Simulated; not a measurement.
# MgS: biaxial strain −0.50 %, plane normal [001], relaxed out of plane

Start from MgS in the rock salt structure (space group Fm-3m, No. 225; a = 5.230 Å). Axes: x, y, z lie along the cube axes.

It is then changed as follows: compressive biaxial strain of 0.50 % in the plane normal to [001], as in epitaxy on a mismatched substrate; the out-of-plane cell vector and the atoms relax.

Computed with PBE (PAW, no spin-orbit coupling). k-mesh 11×11×11 (Γ-centred); smearing 0.05 eV (Fermi–Dirac).

The space group changes from Fm-3m (No. 225) to I4/mmm (No. 139) and the shortest interatomic distance drops by 0.013 Å (2.615 Å → 2.602 Å). The energy goes up by 0.4 meV/atom and the pressure (mean of the normal stresses, compression positive) goes from zero to 0.54 GPa. The band gap decreases by 0.02 eV, from 2.76 eV to 2.74 eV and the gap character comes out as indirect, Γ → X. The smallest direct gap goes up by 0.03 eV, from 3.60 eV to 3.63 eV and the electron mass remains 0.52 mₑ along k, 0.29 mₑ across (at X). The hole mass is 0.25 mₑ out of plane, 0.97 mₑ in plane (at Γ) and the valence-band top at Γ (three highest levels, from the VBM) goes from 0.00, 0.00, 0.00 eV to 0.00, -0.03, -0.03 eV. The valley order (the lowest conduction-band minima on the path, energy above the VBM, named in the base's zone) goes from X along ⟨100⟩ 2.76 eV; Γ 3.60 eV to X along [100] 2.74 eV; X along [001] 2.78 eV; Γ 3.63 eV and the out-of-plane strain comes out as +0.31 %. The mean in-plane stress (compression positive) comes out as +0.8 GPa.

Final structure (turned so that z lies along the plane normal):

```
MgS
1.0
    3.67946     0.00000     0.00000
    0.00000     3.67946     0.00000
    1.83973    -1.83973     2.62284
Mg S
1 1
Cartesian
  0.00000   0.00000   0.00000
  1.83973   1.83973   0.00000
```

Cost of the whole job for the changed cell (relaxation, final SCF and bands): very roughly 20 core-seconds.

Masses are band curvatures over ±0.01 Å⁻¹ around the edge. Along k means along the line from Γ to the band edge. Stability against distortions was not tested. Labels are those of the standard path for the cell's own space group.
